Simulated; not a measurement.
# GaCuSe2, response to strain

Consider GaCuSe₂ in the chalcopyrite structure (space group I-42d, No. 122).

```cif
data_Cu4Ga4Se8
_chemical_formula_sum 'Ga4 Cu4 Se8'
_space_group_name_H-M_alt 'I-42d'
_space_group_IT_number 122
_space_group_name_Hall 'I -4 2bw'
_cell_length_a 5.57004
_cell_length_b 5.57004
_cell_length_c 11.07478
_cell_angle_alpha 90.000
_cell_angle_beta 90.000
_cell_angle_gamma 90.000
loop_
_atom_site_label
_atom_site_type_symbol
_atom_site_symmetry_multiplicity
_atom_site_Wyckoff_symbol
_atom_site_fract_x
_atom_site_fract_y
_atom_site_fract_z
_atom_site_occupancy
Ga1 Ga 4 b 0.00000 0.00000 0.50000 1
Cu1 Cu 4 a 0.00000 0.00000 0.00000 1
Se1 Se 8 d 0.24180 0.25000 0.12500 1
```
(The calculation used a cell of 8 atoms; values per cell refer to that cell.)

Strains are applied to the cell and any free atomic positions relax.

All numbers come from Kohn–Sham DFT with the PBEsol functional, run with PAW and 420 eV plane waves, no SOC.

Notes on the quantities. pressure: mean of the normal stresses, compression positive; energy relative to the base: free energy F.

```json
[
 {"change": "base", "band gap": "0.12 eV", "pressure": "0.00 GPa", "energy relative to the base": "0 meV/atom"},
 {"change": "isotropic strain −3.00 %", "band gap": "0.53 eV", "pressure": "8.07 GPa", "energy relative to the base": "+43 meV/atom"},
 {"change": "isotropic strain −2.25 %", "band gap": "0.42 eV", "pressure": "5.70 GPa", "energy relative to the base": "+24 meV/atom"},
 {"change": "isotropic strain −1.50 %", "band gap": "…", "pressure": "…", "energy relative to the base": "…"},
 {"change": "isotropic strain −0.75 %", "band gap": "0.22 eV", "pressure": "1.69 GPa", "energy relative to the base": "+2.5 meV/atom"}
]
```

**Question.** Fill in the withheld entries from the trend.

**Answer.** 
- isotropic strain −1.50 %, band gap: 0.32 eV
- isotropic strain −1.50 %, pressure: 3.58 GPa
- isotropic strain −1.50 %, energy relative to the base: +10 meV/atom

Stability against distortions was not tested. All final runs are without spin polarisation. PBEsol strongly underestimates the gap of GaCuSe2: the real material is a semiconductor with a much wider gap than the base value here.
